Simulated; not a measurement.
Consider a (001) superlattice of 6 layers of LaN and 6 of ScAs (both in the rock salt type), in-plane lattice that of ScAs; the cell holds La6N6Sc6As6.

Level of theory: PBE (plane waves to 420 eV, PAW). No spin–orbit coupling. Its k-point mesh 10×10×1, Fermi–Dirac width 0.05 eV.

Task: Predict its period.

Result: 
- period = 32.15 Å
- in-plane lattice vector = 3.878 Å
- strain of bulk LaN held on this lattice, in plane and along the normal = +3.29 %, then -2.54 %
